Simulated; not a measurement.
Here is the system:

```yaml
crystal:
  lattice:
    - [3.49042, 0.00000, 0.00000]
    - [-1.74521, 3.02279, 0.00000]
    - [0.00000, 0.00000, 5.57476]
  atoms:
    - { symbol: Tl, position: [0.33333, 0.66667, 0.75000] }
    - { symbol: Tl, position: [0.66667, 0.33333, 0.25000] }
```

A single point on Tl with a change (isotropic strain +0.93 %), the strained cell held fixed.

Level of theory: Kohn–Sham DFT with the PBEsol functional, run with PAW and 420 eV plane waves, with spin-orbit coupling. Settings: 15×15×9 k-points, 0.05 eV Fermi–Dirac smearing.

Task: What band gap does the calculation give?

Result: Zero.

Task: Predict the pressure.

Result: -1.5 GPa.

The unstrained cell was relaxed with PBEsol without spin-orbit coupling. Whether these cells are dynamically stable was not tested. The cell was made from Tl in the hcp (Mg type) structure (space group P6_3/mmc, No. 194) by this change: isotropic strain +0.93 %.
